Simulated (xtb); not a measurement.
xtb 6.7.1, GFN2-xTB: Mo(NH)(NMe)(NMe2)(OSiH3) (C[N]=[Mo](=[NH])([O][SiH3])[N](C)C), 22 atoms. The geometry is a generated start, not checked to be a minimum at this level.

```json
{
  "method": "GFN2-xTB",
  "--acc": "1 (default)",
  "--etemp (K)": "300 (default)",
  "detailed input (--input)": "none: ANC optimiser, Lindh (1995) Hessian, microcycle=20, maxdispl=1.0, hlow=0.01 (default)",
  "basis_functions": "61",
  "valence_electrons": "56"
}
```

```xyz
22

Mo    -0.1187    -0.7989     0.0456
N     -1.1047    -2.1233     0.5875
H     -1.6740    -2.9582     0.6897
N     -0.1748    -0.5175    -1.6749
C     -0.3937    -0.4997    -3.0735
H     -1.3294     0.0247    -3.3061
H      0.4209     0.0190    -3.5945
H     -0.4663    -1.5185    -3.4800
N     -0.8388     0.7914     0.8550
C     -1.9788     0.9531     1.7330
C     -0.4283     2.0726     0.3128
H     -1.7402     1.6182     2.5743
H     -2.8294     1.3914     1.1857
H     -2.2727    -0.0231     2.1230
H     -1.2302     2.5209    -0.2958
H     -0.1823     2.7759     1.1204
H      0.4603     1.9360    -0.3119
O      1.6680    -0.9261     0.5902
Si     3.2198    -1.1453     0.9079
H      3.4668    -0.6250     2.2666
H      4.0106    -0.3814    -0.0760
H      3.5160    -2.5860     0.8210
```

Charge 0 and multiplicity 1 are set for this test and not shown to be the ground state.

The structure is relaxed from this start with --opt LEVEL for the levels crude, sloppy, loose, lax, normal, tight, vtight, extreme, once each. Up to the end of the extreme run atoms move by at most 1.1 Å along an axis.

Problem. What is the loosest level that ends within 20 meV of the extreme run, and how many cycles does it take?

Solution. normal: 25 cycles against 88, ending 2.5 meV above.

```tsv
level	cycles	energy above the extreme run (meV)	gradient norm (eV/Å)
crude	1	31	0.086
sloppy	1	31	0.086
loose	1	31	0.086
lax	1	31	0.086
normal	25	2.5	0.024
tight	42	0.69	0.011
vtight	86	under 0.01	0.0012
extreme	88	—	0.0013
```
